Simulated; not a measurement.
**Carrier properties of monolayer SnSe**

Data:

```
CELL_PARAMETERS angstrom
      4.29234     0.00000     0.00000
      0.00000     4.39260     0.00000
      0.00000     0.00000    19.02253
ATOMIC_POSITIONS crystal
  Sn 0.75000 0.91142 0.57213
  Sn 0.25000 0.41142 0.42787
  Se 0.25000 0.46318 0.57059
  Se 0.75000 0.96318 0.42941
```

These are HSE06, rigid bands (plane waves, PAW, scalar-relativistic) values and carry that method's errors. Geometry: cell and atoms relaxed with PBE.

```yaml
band_gap: 1.37 eV
electron conductivity mass (300 K, dilute): 0.155 (x), 0.137 (y) mₑ
effective density of states N_c (300 K): 5.5e12 cm⁻²
Seebeck coefficient, n-type 1.9e12 cm⁻², 300 K: -269 μV/K
```

Rigid bands; masses and Seebeck coefficients take one relaxation time τ for all states and one kind of carrier; polarons and phonon drag are left out. Spin-orbit coupling is left out. Geometry: cell and atoms relaxed with PBE.
